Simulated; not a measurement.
```
CELL_PARAMETERS angstrom
      8.64725     0.00072    -0.17781
      0.00042     8.64864     0.07083
     -1.13746    -2.36387    24.41239
ATOMIC_POSITIONS crystal
  Si 0.75641 0.63913 0.07222
  Si 0.39821 0.88015 0.05375
  Si 0.61810 0.13068 0.03891
  Si 0.10344 0.62902 0.03080
  Si 0.09452 0.15808 0.04362
  C  0.61595 0.62814 0.00642
  C  0.23577 0.00526 0.04175
  Si 0.35997 0.36353 0.03651
  Si 0.88574 0.38892 0.03305
  Si 0.87742 0.90164 0.03402
  Si 0.92655 0.37098 0.16545
  Si 0.52430 0.56262 0.16998
  Si 0.73151 0.97825 0.18094
  Si 0.33927 0.18372 0.17392
  Si 0.13526 0.76641 0.16688
  Si 0.68383 0.40707 0.10817
  Si 0.29758 0.59695 0.10967
  Si 0.53185 0.05641 0.12225
  Si 0.16736 0.33412 0.12055
  Si 0.89817 0.84563 0.12426
  Si 0.85381 0.70106 0.28299
  Si 0.44674 0.89531 0.28196
  Si 0.66043 0.30512 0.28611
  Si 0.24540 0.49986 0.28333
  Si 0.05843 0.09884 0.28382
  Si 0.63741 0.77794 0.22793
  Si 0.24076 0.98523 0.22402
  Si 0.44742 0.38956 0.23233
  Si 0.03536 0.58615 0.22428
  Si 0.85189 0.19550 0.22959
  Si 0.97101 0.42643 0.39448
  Si 0.57115 0.63085 0.39665
  Si 0.77029 0.01852 0.39358
  Si 0.38225 0.22620 0.39480
  Si 0.17694 0.83377 0.39891
  Si 0.76533 0.52266 0.34085
  Si 0.35712 0.71381 0.34026
  Si 0.56463 0.10843 0.33696
  Si 0.16578 0.31174 0.34046
  Si 0.96713 0.91299 0.33974
  Si 0.88713 0.74268 0.50424
  Si 0.51473 0.99586 0.51933
  Si 0.69351 0.32649 0.51396
  Si 0.31053 0.55828 0.50285
  Si 0.09674 0.18697 0.49792
  Si 0.67380 0.84723 0.45439
  Si 0.29990 0.04979 0.45542
  Si 0.49985 0.43364 0.45190
  Si 0.08683 0.63627 0.45057
  Si 0.86999 0.23761 0.44660
  C  0.78848 0.53711 0.62868
  C  0.53910 0.77618 0.62616
  Si 0.78073 0.03267 0.58965
  Si 0.27939 0.50369 0.59249
  Si 0.05501 0.77828 0.59791
  Si 0.86370 0.52274 0.55692
  Si 0.40763 0.78211 0.55880
  Si 0.52099 0.26657 0.58839
  Si 0.05987 0.26959 0.59118
  Si 0.99637 0.98463 0.54120
  Mo 0.56155 0.80387 0.71704
  Mo 0.05232 0.80278 0.71588
  Mo 0.30963 0.55256 0.71601
  Mo 0.56212 0.30192 0.71360
  Mo 0.80607 0.55572 0.71756
  Mo 0.05374 0.30292 0.71463
  Mo 0.30953 0.05083 0.71518
  Mo 0.80325 0.05213 0.71109
  Mo 0.54745 0.53901 0.64359
  Mo 0.03940 0.53604 0.64458
  Mo 0.30069 0.28428 0.65317
  Mo 0.54196 0.02587 0.63858
  Mo 0.79504 0.29516 0.64005
  Mo 0.04491 0.03703 0.64886
  Mo 0.30171 0.78255 0.65143
  Mo 0.78963 0.78218 0.64195
  Mo 0.58232 0.83594 0.84670
  Mo 0.08287 0.83501 0.84596
  Mo 0.33302 0.58352 0.84520
  Mo 0.58270 0.33432 0.84669
  Mo 0.83280 0.58541 0.84637
  Mo 0.08278 0.33533 0.84470
  Mo 0.33306 0.08537 0.84580
  Mo 0.83203 0.08637 0.84596
  Mo 0.57019 0.56803 0.78226
  Mo 0.07070 0.56887 0.78130
  Mo 0.32083 0.31812 0.78175
  Mo 0.56985 0.06995 0.78139
  Mo 0.81943 0.31753 0.78138
  Mo 0.07003 0.06949 0.78181
  Mo 0.31995 0.81934 0.78239
  Mo 0.82058 0.82174 0.78264
  Mo 0.60533 0.86386 0.98020
  Mo 0.11225 0.86760 0.97730
  Mo 0.36661 0.62016 0.99700
  Mo 0.61071 0.37542 0.98843
  Mo 0.85248 0.62176 0.97797
  Mo 0.10950 0.36849 0.97406
  Mo 0.35303 0.10969 0.98104
  Mo 0.85609 0.12508 0.97950
  Mo 0.58991 0.59997 0.91313
  Mo 0.10220 0.60178 0.91148
  Mo 0.35090 0.35409 0.91400
  Mo 0.59424 0.10257 0.91320
  Mo 0.84289 0.35369 0.91193
  Mo 0.09640 0.10175 0.91145
  Mo 0.34832 0.84644 0.91312
  Mo 0.84528 0.85219 0.91193
```

The first 60 atoms are the substrate (Si), the rest the film (Mo).

Computed with PBE (plane waves to 420 eV, PAW). Spin–orbit coupling is left out; the runs are not spin-polarised; PBE gaps are too small against experiment. Its k-point mesh 3×3×1, Fermi–Dirac width 0.05 eV.

Problem. Describe the bonding at the interfaces and give the barriers.

Solution. A periodic stack without vacuum, bcc Mo (0 0 1) on silicon (0 0 1), C on 2 of 5 substrate sites at each interface (film strained to the substrate, started from cuts of the bulks and a machine-learned relaxation; slabs Si56C4 and Mo48, which can lie off the formulas): substrate slab Si56C4, film Mo48, surface cells [[-3, -1], [-1, -2]] and [[-2, 2], [-2, -2]], film strained by -3.3 and -3.3 %, outermost planes Si/Si and Mo/Mo as cut, which need not be the usual terminations and can put a slab off its formula.
| Item | Value |
|---|---|
| interface area | 74.8 Å² |
| period | 24.40 Å |
| heights between the nearest atoms of the two slabs at the two interfaces | 0.24 and 0.23 Å |
| Mo–Si contacts across the interfaces within 1.22 times the sum of covalent radii | 70, mean 2.68 Å |
| C–Mo contacts across the interfaces within 1.22 times the sum of covalent radii | 17, mean 2.17 Å |
| hole barrier (PBE) | 0.22 eV |
| electron barrier (PBE) | 0.39 eV |
